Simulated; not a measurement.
A structure of NiGe (MnP type start, 32-atom cell) (held in this type by symmetry, stable or not) off equilibrium:

```xyz
32
Lattice="-5.3296 0.0000 -5.7707 5.3296 0.0000 -5.7707 5.3296 -6.9018 0.0000" Properties=species:S:1:pos:R:3 pbc="T T T"
Ge    -0.9535    -0.8627    -8.1811
Ge     4.3761    -4.3136    -8.1811
Ge     4.3761    -4.3136    -2.4103
Ge    -0.9535    -0.8627    -2.4103
Ge     0.9535    -2.5882    -3.3604
Ge     6.2832    -6.0391    -3.3604
Ge     6.2832    -6.0391    -9.1311
Ge     0.9535    -2.5882    -9.1311
Ge     3.6183    -2.5882    -5.2957
Ge     8.9480    -6.0391    -5.2957
Ge     3.6184    -6.0391    -5.2957
Ge    -1.7113    -2.5882    -5.2957
Ge    -3.6183    -0.8627    -6.2458
Ge     1.7113    -4.3136    -6.2458
Ge     7.0409    -4.3136    -6.2458
Ge     1.7113    -0.8627    -6.2458
Ni     2.7072    -2.5882    -1.7975
Ni     2.7072    -6.0391    -7.5682
Ni     8.0368    -6.0391    -7.5682
Ni     2.7072    -2.5882    -7.5682
Ni     2.6225    -0.8627    -3.9733
Ni     2.6224    -4.3136    -9.7440
Ni     2.6225    -4.3136    -3.9733
Ni    -2.7072    -0.8627    -3.9733
Ni    -0.0424    -0.8627   -10.4536
Ni    -0.0424    -4.3136    -4.6828
Ni     5.2873    -4.3136    -4.6828
Ni    -0.0424    -0.8627    -4.6828
Ni     5.3720    -2.5882    -6.8586
Ni     5.3720    -6.0391    -1.0879
Ni     5.3720    -6.0391    -6.8586
Ni     0.0424    -2.5882    -6.8586
```

All values below come from PBE (plane waves to 420 eV, PAW). Scalar-relativistic, without spin–orbit coupling; the runs are not spin-polarised. Its k-point mesh 5×5×5, Fermi–Dirac width 0.05 eV.

What forces act on the atoms (eV/Å, in the order given), and what is the pressure?


```json
[
 {"atom": "Ge1", "Fx": "-0.474", "Fy": "0.000", "Fz": "0.239"},
 {"atom": "Ge2", "Fx": "-0.474", "Fy": "0.000", "Fz": "0.239"},
 {"atom": "Ge3", "Fx": "-0.474", "Fy": "0.000", "Fz": "0.239"},
 {"atom": "Ge4", "Fx": "-0.474", "Fy": "0.000", "Fz": "0.239"},
 {"atom": "Ge5", "Fx": "0.474", "Fy": "0.000", "Fz": "-0.239"},
 {"atom": "Ge6", "Fx": "0.474", "Fy": "0.000", "Fz": "-0.239"},
 {"atom": "Ge7", "Fx": "0.474", "Fy": "0.000", "Fz": "-0.239"},
 {"atom": "Ge8", "Fx": "0.474", "Fy": "0.000", "Fz": "-0.239"},
 {"atom": "Ge9", "Fx": "0.474", "Fy": "0.000", "Fz": "0.239"},
 {"atom": "Ge10", "Fx": "0.474", "Fy": "0.000", "Fz": "0.239"},
 {"atom": "Ge11", "Fx": "0.474", "Fy": "0.000", "Fz": "0.239"},
 {"atom": "Ge12", "Fx": "0.474", "Fy": "0.000", "Fz": "0.239"},
 {"atom": "Ge13", "Fx": "-0.474", "Fy": "0.000", "Fz": "-0.239"},
 {"atom": "Ge14", "Fx": "-0.474", "Fy": "0.000", "Fz": "-0.239"},
 {"atom": "Ge15", "Fx": "-0.474", "Fy": "0.000", "Fz": "-0.239"},
 {"atom": "Ge16", "Fx": "-0.474", "Fy": "0.000", "Fz": "-0.239"},
 {"atom": "Ni17", "Fx": "0.023", "Fy": "0.000", "Fz": "-0.182"},
 {"atom": "Ni18", "Fx": "0.023", "Fy": "0.000", "Fz": "-0.182"},
 {"atom": "Ni19", "Fx": "0.023", "Fy": "0.000", "Fz": "-0.182"},
 {"atom": "Ni20", "Fx": "0.023", "Fy": "0.000", "Fz": "-0.182"},
 {"atom": "Ni21", "Fx": "-0.023", "Fy": "0.000", "Fz": "0.182"},
 {"atom": "Ni22", "Fx": "-0.023", "Fy": "0.000", "Fz": "0.182"},
 {"atom": "Ni23", "Fx": "-0.023", "Fy": "0.000", "Fz": "0.182"},
 {"atom": "Ni24", "Fx": "-0.023", "Fy": "0.000", "Fz": "0.182"},
 {"atom": "Ni25", "Fx": "-0.023", "Fy": "0.000", "Fz": "-0.182"},
 {"atom": "Ni26", "Fx": "-0.023", "Fy": "0.000", "Fz": "-0.182"},
 {"atom": "Ni27", "Fx": "-0.023", "Fy": "0.000", "Fz": "-0.182"},
 {"atom": "Ni28", "Fx": "-0.023", "Fy": "0.000", "Fz": "-0.182"},
 {"atom": "Ni29", "Fx": "0.023", "Fy": "0.000", "Fz": "0.182"},
 {"atom": "Ni30", "Fx": "0.023", "Fy": "0.000", "Fz": "0.182"},
 {"atom": "Ni31", "Fx": "0.023", "Fy": "0.000", "Fz": "0.182"},
 {"atom": "Ni32", "Fx": "0.023", "Fy": "0.000", "Fz": "0.182"}
]
```

Pressure: 4.77 GPa.
